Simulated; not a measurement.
4 layers of TaS2, started at antiparallel, shifted by (2/3,1/3) (TaS2 trigonal-prismatic (1H); facing atoms over hollows or bridges)

Computed with PBE+D3(BJ) (plane waves to 420 eV, PAW). No spin–orbit coupling; the runs are not spin-polarised. Its k-point mesh 15×15×1, Fermi–Dirac width 0.05 eV. A dipole correction is on.

| Property | Result |
|---|---|
| gap between facing atomic planes | 2.75, 2.75, 2.75 Å |
| step of the vacuum level across the stack (top less bottom) | 0.00 eV |
| work functions of the lower and upper faces | 5.97 and 5.97 eV |

```yaml
crystal:
  lattice:
    - [3.31285, 0.00000, 0.00000]
    - [-1.65642, 2.86901, 0.00000]
    - [0.00000, 0.00000, 39.86000]
  atoms:
    - { symbol: S, position: [0.66667, 0.33333, 0.23964] }
    - { symbol: Ta, position: [0.33333, 0.66667, 0.27912] }
    - { symbol: S, position: [0.66667, 0.33333, 0.31816] }
    - { symbol: S, position: [0.00000, 0.00000, 0.38718] }
    - { symbol: Ta, position: [0.33333, 0.66667, 0.42640] }
    - { symbol: S, position: [0.00000, 0.00000, 0.46556] }
    - { symbol: S, position: [0.66667, 0.33333, 0.53444] }
    - { symbol: Ta, position: [0.33333, 0.66667, 0.57360] }
    - { symbol: S, position: [0.66667, 0.33333, 0.61282] }
    - { symbol: S, position: [0.00000, 0.00000, 0.68184] }
    - { symbol: Ta, position: [0.33333, 0.66667, 0.72088] }
    - { symbol: S, position: [0.00000, 0.00000, 0.76036] }
```
